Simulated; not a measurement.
```yaml
crystal:
  lattice:
    - [3.12718, 0.00000, 0.00000]
    - [-1.56359, 2.74556, 0.00000]
    - [0.00000, 0.00000, 12.49303]
  atoms:
    - { symbol: W, position: [0.33271, 0.66542, 0.25000] }
    - { symbol: W, position: [0.66729, 0.33458, 0.75000] }
    - { symbol: S, position: [0.33470, 0.66940, 0.62432] }
    - { symbol: S, position: [0.66530, 0.33060, 0.12432] }
    - { symbol: S, position: [0.66530, 0.33060, 0.37568] }
    - { symbol: S, position: [0.33470, 0.66940, 0.87568] }
```

No spin polarisation.

The values are results of r2SCAN+rVV10/PAW, without spin-orbit coupling, earlier PAW set, not measurements. k-mesh 12×12×3 (Γ-centred); smearing 0.05 eV (Fermi–Dirac).

Estimate the valence-band top at Γ (three highest levels, from the VBM).

0.00, -1.22, -1.72 eV.

What hole mass (principal values) does the calculation give?

0.61, 0.71, 0.71 mₑ (at Γ).

Spin-orbit coupling, missing from the scalar runs, can matter with W. The levels and masses belong to the bands next to the band gap. The cells carry an imposed strain or load. Effective masses come from finite differences of ±0.01 Å⁻¹. No phonon test of stability was made. The cell was made from WS2 in the 2H-MoS2 type structure (space group P6_3/mmc, No. 194; layered, stacked along the Cartesian z axis) by this change: uniaxial strain ε_xx = −1.36 %.
